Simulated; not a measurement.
A structure of TaS2 on TaS2 (TaS2 trigonal-prismatic (1H); facing atoms over hollows or bridges) off equilibrium:

```yaml
crystal:
  lattice:
    - [3.31285, 0.00000, 0.00000]
    - [-1.65642, 2.86901, 0.00000]
    - [0.00000, 0.00000, 27.58000]
  atoms:
    - { symbol: S, position: [0.66667, 0.33333, 0.32632] }
    - { symbol: Ta, position: [0.33333, 0.66667, 0.38325] }
    - { symbol: S, position: [0.66667, 0.33333, 0.44017] }
    - { symbol: S, position: [0.16667, 0.33333, 0.55983] }
    - { symbol: Ta, position: [0.83333, 0.66667, 0.61675] }
    - { symbol: S, position: [0.16667, 0.33333, 0.67368] }
```

These are PBE+D3(BJ) (plane waves to 420 eV, PAW) values and carry that method's errors. No spin–orbit coupling; the runs are not spin-polarised. Its k-point mesh 15×15×1, Fermi–Dirac width 0.05 eV. A dipole correction is on.

**Question.** What forces act on the atoms (eV/Å, in the order given)?

**Answer.** 
```json
[
 {"atom": "S1", "Fx": "0.000", "Fy": "-0.001", "Fz": "0.050"},
 {"atom": "Ta2", "Fx": "0.000", "Fy": "0.000", "Fz": "0.096"},
 {"atom": "S3", "Fx": "0.000", "Fy": "0.002", "Fz": "-0.025"},
 {"atom": "S4", "Fx": "0.000", "Fy": "0.002", "Fz": "0.025"},
 {"atom": "Ta5", "Fx": "0.000", "Fy": "0.000", "Fz": "-0.096"},
 {"atom": "S6", "Fx": "0.000", "Fy": "-0.001", "Fz": "-0.050"}
]
```
